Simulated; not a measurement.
**FeNi under a change: ↑↓↑↑ start, q = (0, 1/2, 0), 4 atoms**

The reference is FeNi (space group P4/mmm, No. 123; a = 2.4674 Å, c = 3.5340 Å; ferromagnetic).

Perturbation: the moments start antiparallel in the pattern ↑↓↑↑ in a 4-atom cell (cell doubled with q = (0, 1/2, 0) in the reciprocal basis of the base), and the cell is relaxed again.

All numbers come from PBEsol (PAW, without spin-orbit coupling). Γ-centred 19×13×10 mesh, Fermi–Dirac width 0.05 eV, for the changed cell.

- Volume per atom = 10.63 Å³ (base 10.76 Å³)
- Space group (of the atoms, moments ignored) = P4/mmm (No. 123) within 0.01 Å; strictly Pmmm (No. 47), as the Fe–Fe distances in the plane split slightly, into 2.462 and 2.464 Å (base P4/mmm (No. 123))
- Shortest interatomic distance = 2.462 Å (base 2.467 Å)
- Energy relative to the base (σ→0) = +0.08 eV/atom (to 0.01 eV only: unlike meshes or grids)
- Band gap = zero (base zero)
- Magnetic state = antiferromagnetic (the two Fe moments cancel, and Ni's vanish) (base ferromagnetic)
- Largest site moment = 2.32 μB (base 2.53 μB)

Cost of the whole job for the changed cell (relaxation, final SCF and bands): roughly 9 core-minutes.

Other magnetic orders, which the real material may have, were not ruled out. No phonon test of stability was made.
